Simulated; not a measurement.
Data:

Host crystal: wurtzite ZnO, with a band gap (PBE, scalar-relativistic without spin-orbit coupling).

End structure of Zr on a Zn site (surface) in a 2x2 cell of the 1x1 (10-10) surface of wurtzite ZnO (cut with top plane O + Zn):

```
CELL_PARAMETERS angstrom
      6.55898     0.00000     0.00000
      0.00000    10.58758     0.00000
      0.00000     0.00000    28.50000
ATOMIC_POSITIONS crystal
  O  0.25000 0.18872 0.33452
  O  0.25000 0.68872 0.33452
  O  0.75000 0.18872 0.33452
  O  0.75000 0.68872 0.33452
  Zn 0.25000 0.51563 0.34633
  Zn 0.25000 0.01563 0.34633
  Zn 0.75000 0.51563 0.34633
  Zn 0.75000 0.01563 0.34633
  O  0.99995 0.43613 0.36825
  O  0.00007 0.93601 0.36785
  O  0.50005 0.43613 0.36825
  O  0.49993 0.93601 0.36785
  Zn 0.00000 0.24739 0.36289
  Zn 0.00000 0.74739 0.36289
  Zn 0.50000 0.24739 0.36289
  Zn 0.50000 0.74739 0.36289
  O  0.99994 0.18626 0.43338
  O  0.99964 0.68632 0.43358
  O  0.50006 0.18626 0.43338
  O  0.50036 0.68632 0.43358
  Zn 0.99980 0.49850 0.43645
  Zn 0.00050 0.99809 0.43591
  Zn 0.50020 0.49850 0.43645
  Zn 0.49950 0.99809 0.43591
  O  0.25000 0.43543 0.46844
  O  0.25000 0.93606 0.46814
  O  0.75000 0.43619 0.46891
  O  0.75000 0.93534 0.46754
  Zn 0.25000 0.24580 0.46512
  Zn 0.25000 0.74597 0.46536
  Zn 0.75000 0.24659 0.46494
  Zn 0.75000 0.74515 0.46587
  O  0.25000 0.18722 0.53380
  O  0.25000 0.68671 0.53343
  O  0.75000 0.18742 0.53339
  O  0.75000 0.68732 0.53463
  Zn 0.25000 0.49763 0.53458
  Zn 0.25000 0.99735 0.53439
  Zn 0.75000 0.49822 0.53534
  Zn 0.75000 0.99701 0.53321
  O  0.00080 0.44016 0.56910
  O  0.99903 0.93605 0.56725
  O  0.49921 0.44016 0.56910
  O  0.50097 0.93605 0.56725
  Zn 0.99909 0.25389 0.56324
  Zn 0.00192 0.74614 0.56559
  Zn 0.50091 0.25389 0.56324
  Zn 0.49808 0.74614 0.56559
  O  0.98040 0.18767 0.63354
  O  0.01770 0.68976 0.63683
  O  0.51960 0.18767 0.63354
  O  0.48229 0.68976 0.63683
  Zn 0.00759 0.49801 0.63728
  Zn 0.97608 0.99216 0.63358
  Zn 0.49241 0.49801 0.63728
  Zn 0.52392 0.99216 0.63358
  O  0.25000 0.39770 0.66228
  O  0.25000 0.98140 0.66561
  O  0.75000 0.45258 0.66770
  O  0.75000 0.92604 0.66816
  Zr 0.25000 0.21324 0.66475
  Zn 0.25000 0.79511 0.65661
  Zn 0.75000 0.27561 0.66542
  Zn 0.75000 0.74867 0.65698
```

Slab: 64 atoms, 9.4 Å thick at the start (thin: gaps and levels are the slab's own); k 3x2x1, smearing 0.01 eV, dipole-corrected; 12 atoms held, the rest relaxed; symmetry of the start imposed; spin-polarised, ending with about 0.7 μB a cell, a value that depends on the mesh; orders that need a larger cell were not tried, no spin-orbit, no U. The slab shows no gap over 0.04 eV on its mesh.

### Question
Give the formation energy against hcp Zn, hcp Zr at the level PBE run with an electronic-structure code.

### Answer
-2.00 eV

### Question
Predict the change of the step from the bottom to the top vacuum level, against the clean slab from PBE.

### Answer
-0.60 eV
